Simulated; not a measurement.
# BeF2 (P3₁21, No. 152)

These are PBE (plane waves, PAW) values and carry that method's errors.

Settings: plane-wave cutoff 500 eV, scalar-relativistic PAW data made under PBE.

Cell (relaxed at this level):

```yaml
crystal:
  lattice:
    - [4.84435, 0.00000, 0.00000]
    - [-2.42218, 4.19533, 0.00000]
    - [0.00000, 0.00000, 5.29961]
  atoms:
    - { symbol: Be, position: [0.47628, 0.00000, 0.33333] }
    - { symbol: Be, position: [0.00000, 0.47628, 0.66667] }
    - { symbol: Be, position: [0.52372, 0.52372, 0.00000] }
    - { symbol: F, position: [0.41750, 0.25641, 0.20460] }
    - { symbol: F, position: [0.74359, 0.16109, 0.53794] }
    - { symbol: F, position: [0.83891, 0.58250, 0.87127] }
    - { symbol: F, position: [0.25641, 0.41750, 0.79540] }
    - { symbol: F, position: [0.16109, 0.74359, 0.46206] }
    - { symbol: F, position: [0.58250, 0.83891, 0.12873] }
```

For BeF2 (P3₁21, No. 152), the volume per atom is 11.97 Å³/atom. The lattice constant a comes out as 4.844 Å and the lattice parameter c is 5.300 Å.

Note: the volume lies 7 % above that of the published cell.

Cost on a shared machine: roughly 6 core-minutes.

The program is an electronic-structure code.
